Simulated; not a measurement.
Start from ZrO$_{2}$ (space group Pca2_1, No. 29; a = 5.2566 Å, b = 5.0501 Å, c = 5.0704 Å). Axes: x, y, z lie along a, b, c of the conventional cell.

Computed with PBEsol (PAW; 420 eV plane waves; spin-orbit coupling left out).

Strains are applied to the cell and any free atomic positions relax; under biaxial strain the out-of-plane vector relaxes too.

One change was made to it. Results:

The shortest interatomic distance drops by 0.0105 Å, from 2.035 Å to 2.024 Å; the energy goes up by 4.6 meV/atom.

**Question.** Which change produced these results?
A) uniaxial strain ε_zz = +5.85 %
B) tensor shear ε_xy = +1.64 %
C) biaxial strain +0.35 %, plane normal [001], relaxed out of plane
D) tensor shear ε_xz = −2.85 %

**Answer.** B, tensor shear ε_xy = +1.64 %. For comparison, the energy relative to the base in the other runs: tensor shear ε_xz = −2.85 % gives +9.6 meV/atom; biaxial strain +0.35 %, plane normal [001], relaxed out of plane gives +0.4 meV/atom; uniaxial strain ε_zz = +5.85 % gives +43 meV/atom.

No phonon test of stability was made. This is not the structure that ZrO2 has at room temperature and ambient pressure.
